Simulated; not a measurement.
**Spinel CdAl2O4: band gap by level of theory**

No measured gap is given here.

| level (code) | value (eV) | cell (Å³/atom) |
|---|---|---|
| LDA | 2.80 | 10.41 |
| PBE | 2.90 | 10.41 |
| PBE+SOC | 2.90 (direct) | 10.41 |
| PBE-D3(BJ) | 2.80 | 10.62 |
| r²SCAN | 3.47 | 10.41 |
| PBE0 | 5.26 | 10.41 |
| r²SCAN0 | 5.65 | 10.41 |
| Hartree–Fock | 13.26 | 10.41 |

Computed values are for a static lattice. Levels without +SOC have no spin–orbit coupling; where heavier elements are present it shifts gaps, mostly down, and can invert bands.  PBE-D3(BJ): the gap is read on the k mesh or supercell of the run alone and can be too large. Values are at the measured cell (atoms relaxed with PBEsol); PBE-D3(BJ) at the level's own equilibrium cell. Cutoffs and k meshes differ between the levels. The program's density-functional and Hartree–Fock values are scalar-relativistic unless marked +SOC, with PAW data made under PBE.

The program is a code for electronic structure.
